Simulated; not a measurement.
A run: K2Se with a change (biaxial strain +2.00 %, plane normal [001], relaxed out of plane); PBEsol (PAW; 420 eV plane waves; spin-orbit coupling left out).

Input:

Input:
```yaml
crystal:
  lattice:
    - [5.4884670214, 0, 0]
    - [0, 5.4884670214, 0]
    - [2.7442335107, -2.7442335107, 3.766787183]
  atoms:
    - { symbol: K, position: [0.75, 0.75, 0.5] }
    - { symbol: K, position: [0.25, 0.25, 0.5] }
    - { symbol: Se, position: [0, 0, 0] }
basis: { ecutwfc: 420, ecutrho_ratio: 4, xc_grid: 2, fft_grid_basis: typed }
kpoints: { mp_grid: { grid: [8, 8, 8] } }
hamiltonian:
  xc: pbesol
  dispersion: none
  pseudopotentials: { kind: paw }
scf: { occupations: { method: fermi_dirac, width: 0.05 } }
relax: { f_tol: 0.005, max_steps: 50, cell: { stress_tol: 0.01, fix: [a, b, gamma] } }
output: { forces: true, stress: true }
checkpoint: { write: state.ck, write_every: 1000 }
```

Output (explanatory and most iteration lines left out):

```
Relaxation: its limit of steps is 50 (relax.max_steps)
Pseudopotential: K, paw, valence charge 9
Pseudopotential: Se, paw, valence charge 16
Crystal: 3 atoms, lattice volume = 113.468 Å³
Basis set: ecut = 420 eV, 2197 PW (Γ), exchange–correlation on 80×80×80 points (8 copies of the dense FFT grid, shifted against one another)
Bands: 21, of which v1, the nominal top of the filled ones, is band 17 counted from 1 (16 counted from 0)
Symmetry: 16 space group operations
Space group: I4/mmm (ITA 139), of the structure as read, at distance tolerance 4.8e-5 Å
k-points: 59 of 512
Functional: x = pbesol(κ = 0.804, μ = 0.12345679012345678), c = pbesol(β = 0.046)
SCF iter   1: F=—  HF=-8459.524728 eV  |F-HF|=—  |Δ(HF+E_count)|=         —  Δρ=1.93e-3  dr2=3.89e-3  ethr=1.77e-3  ⟨swp⟩=6.0  Hψ=6000  notcnv=0
SCF iter   2: F=—  HF=-8459.522289 eV  |F-HF|=—  |Δ(HF+E_count)|=   2.44e-3  Δρ=7.43e-4  dr2=2.52e-4  ethr=1.14e-5  ⟨swp⟩=2.1  Hψ=2445  notcnv=0
SCF 1 converged in 6 iterations: F = -8459.522360 eV  dr2 = 9.67e-9
relax step   1: F+E_penalty+E_count = -8459.52235981 eV  Δ(F+E_penalty+E_count) = +0.000e0 eV  max|allowed force component| = 1.735e-17 eV/Å  Δτ_max = 0.0000 Å  P = -0.480 GPa  Ω = 113.468 Å³  fix = [a, b, gamma]  reactions: a -0.677, b -0.677 GPa  (6 SCF iters, dr2 threshold 1.00e-7 eV, accepted)
[... steps on the carried basis left out ...]
relax step   3: F+E_penalty+E_count = -8459.52245851 eV  Δ(F+E_penalty+E_count) = -3.989e-5 eV  max|allowed force component| = 1.156e-17 eV/Å  Δτ_max = 0.0000 Å  P = -0.435 GPa  Ω = 113.123 Å³  energy of the carried Pulay correction = +6.938e-6 eV  fix = [a, b, gamma]  reactions: a -0.652, b -0.652 GPa  (5 SCF iters, dr2 threshold 6.97e-9 eV, accepted)
Crystal: 3 atoms, lattice volume = 113.123 Å³
SCF iter   1: F=—  HF=-8459.522452 eV  |F-HF|=—  |Δ(HF+E_count)|=         —  Δρ=1.31e-6  dr2=7.10e-10  ethr=6.32e-8  ⟨swp⟩=3.2  Hψ=9463  notcnv=0
SCF iter   2: F=—  HF=-8459.522451 eV  |F-HF|=—  |Δ(HF+E_count)|=   4.86e-7  Δρ=6.78e-7  dr2=2.46e-10  ethr=2.09e-12  ⟨swp⟩=2.7  Hψ=2473  notcnv=0
SCF 4 converged in 5 iterations: F = -8459.522451 eV  dr2 = 2.78e-13
SCF converged after 5 iterations
Free energy (F): -8459.522451 eV
Internal energy: -8459.522451 eV  (E = F + TS)
E sigma→0 (E₀):  -8459.522451 eV
Fermi energy:    3.879741 eV
--- Forces (eV/Å), atoms counted from 1 ---
  atom   1  K      0.00000000     0.00000000    -0.00000000
  atom   2  K     -0.00000000     0.00000000     0.00000000
  atom   3  Se    -0.00000000     0.00000000     0.00000000
--- Stress (GPa, compression-positive) ---
       -0.651637       0.000000       0.000000
        0.000000      -0.651637       0.000000
        0.000000       0.000000      -0.000208
  P = ⅓ Tr σ = -0.4345 GPa (-4.345 kbar)
--- Relaxed structure (3 steps of the walk, 3 accepted, 1 SCFs on fresh bases) ---
  cell:  # Å, volume = 113.1228 Å³
    - [5.4884670214, 1.6872134827594286e-112, 6.140819635809171e-35]
    - [1.6872134827594286e-112, 5.4884670214, 1.091701268588297e-34]
    - [2.7442335107, -2.7442335107, 3.755330308248658]
  atoms:
    - { symbol: K, position: [0.7499999999999999, 0.75, 0.5] }
    - { symbol: K, position: [0.24999999999999994, 0.25, 0.5] }
    - { symbol: Se, position: [-1.4133036012001579e-34, 6.575787359784198e-35, 1.3740985285551494e-34] }
```

Whether these cells are dynamically stable was not tested. The cell was made from K₂Se in the anti-fluorite structure (space group Fm-3m, No. 225) by this change: biaxial strain +2.00 %, plane normal [001], relaxed out of plane.
